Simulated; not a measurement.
## InP, response to strain

Consider InP in the zinc blende structure (space group F-43m, No. 216; a = 5.879 Å). Axes: x, y, z lie along the cube axes.

Strains are applied to the cell and any free atomic positions relax; under biaxial strain the out-of-plane vector relaxes too.

Calculations: Kohn–Sham DFT with the PBEsol functional, run with PAW and 420 eV plane waves, no spin-orbit coupling.

Candidates:
(a) biaxial strain −3.70 %, plane normal [001], relaxed out of plane
(b) uniaxial strain ε_zz = +3.12 %
(c) tensor shear ε_xy = +0.57 %

Base values:

```
Item       Result
--------  -------
Band gap  0.57 eV
```

Problem. Order them by band gap, lowest first.

Solution. (b) uniaxial strain ε_zz = +3.12 % (0.35 eV), (c) tensor shear ε_xy = +0.57 % (0.53 eV), (a) biaxial strain −3.70 %, plane normal [001], relaxed out of plane (0.59 eV)

Gaps are Kohn–Sham eigenvalue differences; semilocal functionals usually give less than the measured gap. No phonon test of stability was made.
